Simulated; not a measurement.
## PbS under a change: x(Pt) = 0.5, 8 atoms, C2/m

Base system: PbS in the rock salt structure (space group Fm-3m, No. 225; a = 5.9027 Å).

The other end (x = 1) is PtS in the rock salt structure (space group Fm-3m, No. 225; a hypothetical phase, not in the database extracts checked): 15.40 Å³/atom, gap zero; this end may not be an ambient phase.

One thing is altered: a fraction x = 0.5 of the Pb sites is given to Pt, ordered in a cell of 8 atoms (starting symmetry C2/m) and fully relaxed.

Method: PBEsol, PAW, 420 eV (no SOC). Γ-centred 13×13×8 mesh, Fermi–Dirac width 0.05 eV, for the changed cell.

```tsv
quantity	base	changed	shift
volume per atom	25.71 Å³	20.30 Å³	-5.41 Å³
density	7.73 g/cm³	9.54 g/cm³	+1.81 g/cm³
shortest interatomic distance	2.951 Å	2.314 Å	-0.637 Å
band gap	0.19 eV	zero	–
mixing energy (to 0.01 eV only: unlike meshes or grids) (against an end that may be hypothetical)	–	+0.05 eV/atom	–
deviation of the volume from the linear (Vegard-type) interpolation	–	-1.2 %	–
```

Final structure:

```
CELL_PARAMETERS angstrom
      7.51266    -1.83094     0.00000
      7.51266     1.83094     0.00000
     -0.92715     0.00000     5.90287
ATOMIC_POSITIONS crystal
  S  0.00000 0.00000 0.00000
  S  0.50000 0.50000 0.50000
  S  0.19287 0.19287 0.27218
  S  0.80713 0.80713 0.72782
  Pb 0.13796 0.13796 0.73105
  Pt 0.59993 0.59993 0.18286
  Pt 0.40007 0.40007 0.81714
  Pb 0.86204 0.86204 0.26895
```

Cost of the whole job for the changed cell (relaxation, final SCF and bands): around 19 core-minutes (rough).

Each cell is one ordered arrangement of few atoms, which overstates ordering effects compared with a random alloy. With Pb present, leaving out spin-orbit coupling can change the band edges. Whether these cells are dynamically stable was not tested. The final runs are not spin-polarised. PtPbS2 has a high density of states at the Fermi level and may be magnetic at this level. Under x(Pt) = 0.5, 8 atoms, C2/m the cell changed shape so far that it is another structure. The zero or small gap of PbS can change with the level of theory.
